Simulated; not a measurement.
Consider Li$_{2}$S in the anti-fluorite structure (space group Fm-3m, No. 225; a = 5.706 Å). Axes: x, y, z lie along the cube axes.

Method: PBE, no SOC.

It is then changed as follows: tensor shear ε_xy = +1.71 % (engineering shear γ = 0.0342), atoms relaxed at fixed cell.

Problem. Predict the stress tensor and what it implies for the stiffness.

Solution. Stress of the strained cell less that of the base (GPa, compression positive):
```
   0.04   -1.14    0.00
  -1.14    0.04    0.00
   0.00    0.00    0.04
```

Then −Δσ/γ with γ = 2ε = 0.0342 gives secant stiffness values (nonlinear terms included at this strain): C66 ≈ 33 GPa.

Whether these cells are dynamically stable was not tested.
